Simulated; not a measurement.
Consider the following.

End structure of H2 on graphene, one in a 3x3 cell, started at the site 'top C' (coordinates approximate: the molecule's sideways position is good only to about 0.2 Å):

```xyz
20
Lattice="7.3995 0.0000 0.0000 -3.6997 6.4081 0.0000 0.0000 0.0000 19.0000" Properties=species:S:1:pos:R:3 pbc="T T T"
C      0.0002     1.4242     9.4930
C     -1.2329     3.5601     9.5001
C     -2.4664     5.6964     9.5003
C      2.4664     1.4241     9.5005
C      1.2332     3.5601     9.5000
C      0.0002     5.6962     9.5009
C      4.9333     1.4241     9.5005
C      3.6999     3.5602     9.5021
C      2.4667     5.6964     9.5004
C      1.2332     0.7123     9.4970
C      0.0002     2.8480     9.4968
C     -1.2332     4.9841     9.5013
C      3.6999     0.7123     9.5016
C      2.4667     2.8482     9.5012
C      1.2335     4.9841     9.5014
C      6.1666     0.7122     9.4971
C      4.9332     2.8482     9.5011
C      3.6999     4.9843     9.5011
H     -0.3639     1.4009    12.6567
H      0.3868     1.4035    12.6606
```

Set-up: 20 atoms; mesh 4x4x1; 0.05 eV smearing; dipole correction on; 1 atoms held, the rest relaxed; no symmetry held; no spin, no spin-orbit, no U. At the end no host atom lies within bonding distance. In D3-corrected PBE it is, or lies within 0.03 eV of, the lowest of the starts that converged.

A negative adsorption energy means that the adsorbate is more stable on the surface than in its reference.

Problem. Give the change of the work function at the level PBE with D3(BJ) dispersion.

Solution. 0.013 eV

Problem. What is the computed adsorption energy against H2(g) (PBE with D3(BJ) dispersion)?

Solution. -0.056 eV

Problem. What is the computed work function of the top face (PBE with D3(BJ) dispersion)?

Solution. 4.26 eV

Problem. Give the change of the step from the bottom to the top vacuum level, against the clean slab at the level PBE with D3(BJ) dispersion.

Solution. 0.011 eV
